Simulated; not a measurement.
**Y under a change: tensor shear ε_xz = +0.86 %**

Consider Y in the hcp (Mg type) structure (space group P6_3/mmc, No. 194; a = 3.652 Å, c = 5.703 Å; relaxed with 0.1 eV smearing). Axes: x lies along a and z along c of the hexagonal cell.

The change: a pure shear with ε_xz = ε_zx = 0.0086; the atoms relax in the strained cell.

Calculations: plane-wave PAW DFT at the PBE level (unnamed code 420 eV), without spin-orbit coupling. Γ-centred 18×18×10 mesh, Fermi–Dirac width 0.1 eV.

```tsv
quantity	base	changed	shift
volume per atom	32.94 Å³	32.94 Å³	0.00 Å³
space group	P6_3/mmc (No. 194)	C2/c (No. 15)	–
shortest interatomic distance	3.546 Å	3.521 Å	-0.025 Å
energy relative to the base (free energy F)	0 meV/atom	+0.8 meV/atom	+0.8 meV/atom
pressure (mean of the normal stresses, compression positive)	0.0 GPa	0.0 GPa	0.0 GPa
band gap	zero	zero	–
stress (xx, yy, zz, yz, xz, xy; compression positive)	–	(0.0, 0.0, 0.0, 0.0, -0.4, 0.0) GPa	–
```

No phonon test of stability was made. All final runs are without spin polarisation.
